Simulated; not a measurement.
# Cr$_{3}$GeN (space group P-42_1m, No. 113; ferrimagnetic)

```xyz
10
Lattice="5.2357 0.0000 0.0000 0.0000 5.2357 0.0000 0.0000 0.0000 3.9410" Properties=species:S:1:pos:R:3 pbc="T T T"
Cr     1.0791     3.6970     3.6390
Cr     3.6970     4.1565     0.3020
Cr     4.1565     1.5387     3.6390
Cr     1.5387     1.0791     0.3020
Cr     2.6178     2.6178     1.9705
Cr     0.0000     0.0000     1.9705
Ge     0.0000     2.6178     1.7496
Ge     2.6178     0.0000     2.1914
N      0.0000     0.0000     0.0000
N      2.6178     2.6178     0.0000
```

All numbers come from Kohn–Sham DFT with the PBEsol functional, run with PAW and 420 eV plane waves, without spin-orbit coupling. Γ-centred 9×9×12 mesh, Fermi–Dirac width 0.05 eV.

```json
{
  "volume_per_atom": "10.80 Å³",
  "density": "7.46 g/cm³",
  "band_gap": "zero",
  "magnetic_state": "ferrimagnetic",
  "total_energy": "-2936.272 eV/atom (σ→0; compares only within this code and set-up)"
}
```

Other magnetic orders, which the real material may have, were not ruled out. Stability against distortions was not tested. Starting moments died away, wholly or in part, for the base; another magnetic solution may exist.
